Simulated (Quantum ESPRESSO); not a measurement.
Quantum ESPRESSO 7.5 runs on several systems. Levels: (1) DFT, PBE, plane waves, SSSP 1.1.2 efficiency PBE; (2) DFT, PBE, plane waves, PseudoDojo 0.5 standard norm-conserving PBE (local tails restored to the Coulomb form). Common settings: task = scf, tprnfor = true, tstress = false, diagonalization = david (default), mixing_mode = plain (default), mixing_beta = 0.7 (default), mixing_ndim = 8 (default).

One run each, counts alone.

```
no.                                                                                                                                                    system                              kind  level  k_points  ecutwfc  ecutrho  occupations  smearing   degauss    conv_thr           cell edges (Å)  k-points computed  bands  electrons   layout  SCF iterations
---  --------------------------------------------------------------------------------------------------------------------------------------------------------  --------------------------------  -----  --------  -------  -------  -----------  --------  --------  ----------  -----------------------  -----------------  -----  ---------  -------  --------------
1                                                      diamond-structure Si with 3 B on Si sites (Si13B3), unrelaxed at the host's lattice constant, 16 atoms                    compound, bulk    (1)     3×3×3    45 Ry   360 Ry     smearing  gaussian  0.005 Ry  1.6e-08 Ry              7.7×7.7×7.7                  6     37         61  8 ranks              12
2    rock-salt NiO (type II order), antiferromagnetic, 4 atoms, spin-polarised from an antiferromagnetic start (nspin = 2, starting_magnetization ±0.2 on Ni)    compound, bulk, spin-polarised    (2)     5×5×5    98 Ry   392 Ry     smearing  gaussian  0.005 Ry    4e-09 Ry              5.1×5.1×5.1                 19     29         48  8 ranks              11
3                                                                                    Au(111) slab of 5 layers, 1x1, atoms displaced (Au5), unrelaxed, 5 atoms              metal, slab or sheet    (2)     5×5×1    76 Ry   304 Ry     smearing        mv   0.02 Ry    5e-09 Ry   2.9×2.9×18.4, vacuum 9                 13     58         95  8 ranks              16
4                                                                                           unreconstructed Ge(100) slab of 4 layers, 1x1, unrelaxed, 4 atoms  group-14 elements, slab or sheet    (1)     4×4×1    45 Ry   360 Ry     smearing        mv   0.02 Ry    4e-09 Ry  4.0×4.0×28.2, vacuum 24                  9     34         56  8 ranks               9
5                                                                                                                    bcc Li, atoms displaced (Li12), 12 atoms                       metal, bulk    (2)     2×3×3    74 Ry   296 Ry     smearing        mv   0.02 Ry  1.2e-08 Ry              9.1×6.1×6.1                 10     22         36  8 ranks               9
6                                                                                                                    bcc Li, atoms displaced (Li10), 10 atoms                  metal, long cell    (1)     5×5×1    45 Ry   360 Ry     smearing        mv   0.02 Ry    1e-08 Ry             3.5×3.5×17.6                 13     19         30  8 ranks              16
7                                                                                                             hBN sheet, 2x2, atoms displaced (B4N4), 8 atoms           compound, slab or sheet    (2)     4×4×1    84 Ry   336 Ry        fixed   not set   not set    8e-09 Ry  5.0×5.0×14.0, vacuum 14                 10     16         32  8 ranks              15
8                                                    diamond-structure Si with 4 As on Si sites (Si12As4), unrelaxed at the host's lattice constant, 16 atoms                    compound, bulk    (1)     2×2×2    45 Ry   360 Ry     smearing  gaussian  0.005 Ry  1.6e-08 Ry              7.7×7.7×7.7                  6     41         68  8 ranks              13
9    rock-salt MnO (type II order), antiferromagnetic, 4 atoms, spin-polarised from an antiferromagnetic start (nspin = 2, starting_magnetization ±0.5 on Mn)    compound, bulk, spin-polarised    (1)     9×9×9    45 Ry   360 Ry     smearing  gaussian  0.005 Ry    4e-09 Ry              5.4×5.4×5.4                 85     25         42  8 ranks              14
```

Changes, each made alone in every run:
A. diagonalization: david (default) → rmm-davidson; diago_rmm_ndim: 4 (default) → 6

Task: For which of these systems does each change cut the SCF iterations by over a quarter (and by three or more), and for which does it raise them so?

Result: 
- A helps for no system and costs for 2, 7; within the bar: 1, 3, 4, 5, 6, 8, 9.

```tsv
no.	before	A (ratio)
1	12	12 (1.0)
2	11	15 (1.4)
3	16	17 (1.1)
4	9	10 (1.1)
5	9	10 (1.1)
6	16	17 (1.1)
7	15	23 (1.5)
8	13	12 (0.92)
9	14	17 (1.2)
```

Pairs with a ratio agree in their result (bars such as 1.0 meV/atom in energy, 0.020 μB/atom in absolute magnetization). An iteration's cost differs between solvers, so these counts don't give the time.
